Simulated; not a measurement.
Ta2O5 (C2/m, No. 12, 7 atoms in the cell; start mp-1218141): properties by level of theory

```tsv
level (code)	cohesive energy (eV/atom)	band gap (eV)
PBEsol	7.86	2.24
r²SCAN	(withheld)	2.84
r²SCAN+rVV10	(withheld)	(withheld)
```

Some entries are withheld; supply them.


- r²SCAN, cohesive energy (eV/atom): 7.38
- r²SCAN+rVV10, cohesive energy (eV/atom): 7.52
- r²SCAN+rVV10, band gap (eV): 2.81

Computed values are for a static lattice. Levels without +SOC have no spin–orbit coupling; where heavier elements are present it shifts gaps, mostly down, and can invert bands.  Each level is taken at its own relaxed cell. Cutoffs differ between the levels. The program's density-functional and Hartree–Fock values are scalar-relativistic unless marked +SOC, with PAW data made under PBE.

Caveats: the relaxation could not lower the start's symmetry, so the cell can be a saddle point above a distorted one (PBEsol, r²SCAN). The r²SCAN+rVV10 cell is C2/m only nearly: its relaxed structure is classed as P-1. The program's density-functional and Hartree–Fock values are scalar-relativistic unless marked +SOC, with PAW data made under PBE.

Unless a cell is named, each level is at its own relaxed cell (PBEsol 13.78, r²SCAN 13.81, r²SCAN+rVV10 13.74 Å³/atom).

Free atoms are spin-polarised, in the lowest state found. The Ta atom was set up with a moment of 3 μB under PBEsol and r²SCAN but 5 μB under r²SCAN+rVV10, so part of the difference between their cohesive energies may come from the atom and not from the dispersion term; at levels without +SOC their spin–orbit coupling is left out.

Static lattice: no zero-point or thermal effects.

A start named mp-… is a Materials Project structure, which need not be a measured phase.
